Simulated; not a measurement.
# BaZrO3, response to strain

Consider BaZrO$_{3}$ in the cubic perovskite structure (space group Pm-3m, No. 221; a = 4.181 Å).

Strains are applied to the cell and any free atomic positions relax.

The values are results of DFT with PBEsol, PAW potentials and a 420 eV plane-wave cutoff, no spin-orbit coupling, not measurements.

Notes on the quantities. energy relative to the base: free energy F.

```json
[
 {"isotropic strain (%)": "-3", "energy relative to the base (meV/atom)": "66.8"},
 {"isotropic strain (%)": "-2.4", "energy relative to the base (meV/atom)": "41.8"},
 {"isotropic strain (%)": "-1.8", "energy relative to the base (meV/atom)": "23.0"},
 {"isotropic strain (%)": "-1.2", "energy relative to the base (meV/atom)": "?"},
 {"isotropic strain (%)": "-0.6", "energy relative to the base (meV/atom)": "2.4"},
 {"isotropic strain (%)": "0", "energy relative to the base (meV/atom)": "0.0"}
]
```

**Question.** Fit ΔE = Aε² + Bε³ (ε in %) to the rows shown and predict the withheld row.

**Answer.** Least squares on the printed values gives A = 6.60 and B = -0.27 meV/atom (largest residual 0.0 meV/atom); this predicts 10.0 meV/atom, and the run gives 10.0 meV/atom, in agreement.

No phonon test of stability was made.
